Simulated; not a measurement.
## Sensitivity of a calculation on the (111) slab of Tc (cut from a parent of space group no. 194; 14 atoms in the cell) to its settings

```
CELL_PARAMETERS angstrom
      4.79346     0.00000     0.00000
      2.39673     4.65499     0.00000
      0.00000     0.00000    18.49190
ATOMIC_POSITIONS crystal
  Tc 0.65991 0.32930 0.27039
  Tc 0.09867 0.78512 0.30572
  Tc 0.20409 0.24093 0.34104
  Tc 0.64285 0.69675 0.37637
  Tc 0.74828 0.15257 0.41169
  Tc 0.18704 0.60839 0.44701
  Tc 0.29246 0.06420 0.48234
  Tc 0.73122 0.52002 0.51766
  Tc 0.83664 0.97584 0.55299
  Tc 0.27540 0.43166 0.58831
  Tc 0.38082 0.88748 0.62364
  Tc 0.81958 0.34329 0.65896
  Tc 0.92501 0.79911 0.69429
  Tc 0.36376 0.25493 0.72961
```

Base run A: the program with PBE, PAW files, self-consistent single point.

Its settings: basis.ecutwfc = 36.7 Ry; kpoints.mp_grid.grid = 6 6 1; hamiltonian.xc = pbe; hamiltonian.pseudopotentials = {kind: paw} (the program's default PAW files); scf.occupations.method = cold; scf.occupations.width = 0.01 Ry; efield.axis = 3; efield.dipole_correction = true.

The starting cell comes from a database of computed structures (which also holds hypothetical and non-ambient phases and stackings), without a prior relaxation at this level. The slab is cut from that crystal, and its faces are unrelaxed. Its lattice was rescaled in the plane by a random factor within 2.5 % of one. Spin polarisation is off. In the base run, forces exceed 1 eV/Å. The cutoff lies below the one recommended for these files.

ΔF is the free energy per atom less that of run A. A dash stands where there is no value to compare (another energy zero or no entropy term, no result, no spin, no clean gap, or a mesh too coarse for one). Absolute energies have different zeros for different potentials, functionals, Hubbard and dispersion terms and are not compared across them.

Runs:
- B: hamiltonian.dispersion: default → d3bj [PBE-D3BJ]
- C: kpoints.mp_grid.grid: 6 6 1 → 5 5 1
- D: vacuum of 8 angstrom (first run: 10 Å); efield.axis: 3 → default; efield.dipole_correction: true → default
- E: crystal.symmetry.detect: default → false
- F: scf.mixing.algorithm: default (the program chose MSR1) → broyden; scf.mixing.beta: default → 0.02
- G: scf.mixing.preconditioner: default (the program chose LDOS) → kerker; scf.mixing.q_tf: default → 1.5
- H: scf.mixing.algorithm: default (the program chose MSR1) → msr1

| run | ΔF (meV/atom) | largest force (eV/Å) | k-points |
|---|---|---|---|
| A | 0.00 | 2.128 | 20 |
| B | – | 2.363 | 20 |
| C | -0.32 | 2.110 | 13 |
| D | 0.03 | 2.127 | 20 |
| E | 0.00 | 2.128 | 20 |
| F | 0.00 | 2.128 | 20 |
| G | 0.00 | 2.128 | 20 |
| H | 0.00 | 2.128 | 20 |

Run D against A: The free energy is nearly the same (within 1 meV/atom) and the largest force moves little (2.128 to 2.127 eV/Å).

Run C against A: The free energy is nearly the same (within 1 meV/atom) and the largest force goes from 2.128 to 2.110 eV/Å.

Keys are those of the program.
